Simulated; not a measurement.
Band offset of BeSe/ZnS (001) on ZnS by the potential line-up, from a (001) superlattice of 6 double layers of BeSe and 6 of ZnS (both in the zinc blende type), in-plane lattice that of ZnS; the last plane of ZnS is replaced by that of BeSe, so both interfaces are alike; the cell holds Be6Se7Zn6S5. Offsets are the edge of ZnS less that of BeSe.

Values marked by level come from PBE (plane waves to 420 eV, PAW); HSE06 (plane waves to 420 eV, PAW). Geometries and values that name no level are of the first. No spin–orbit coupling; PBE gaps are too small against experiment. Its k-point mesh 6×6×1, Fermi–Dirac width 0.01 eV. HSE06 ran on meshes of its own (5×5×4); its edges and gaps are taken over the mesh and over extra points off it, mostly where PBE has its edges.

```csv
quantity (eV),BeSe,ZnS
valence edge over the bulk's mean potential (HSE06),1.072,1.463
conduction edge over the same (HSE06),4.081,4.689
```

In the superlattice the mean electrostatic potential energy in ZnS lies -1.013 eV against that in BeSe (PBE).

Task: Work out the offsets and the type of alignment.

Result: Valence: 1.463 − (1.072) + (-1.013) = -0.62 eV. Conduction: 4.689 − (4.081) + (-1.013) = -0.41 eV. The junction is type II (staggered).
